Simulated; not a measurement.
A calculation on LaBr₃ (P6₃/m, No. 176) returned lattice constant a 7.948 Å, lattice parameter c 4.497 Å.

Question: Which level of theory produced these numbers?
(A) PBEsol
(B) r²SCAN
(C) PBE-D4
(D) HSE06

Answer: C, PBE-D4

The others give: r²SCAN 8.072 Å, 4.513 Å; PBEsol 7.923 Å, 4.451 Å; HSE06 8.071 Å, 4.505 Å.

Unless a cell is named, each level is at its own relaxed cell (HSE06 31.77, PBE-D4 30.75, PBEsol 30.25, r²SCAN 31.84 Å³/atom).

The program's density-functional and Hartree–Fock values are scalar-relativistic unless marked +SOC, with PAW data made under PBE.
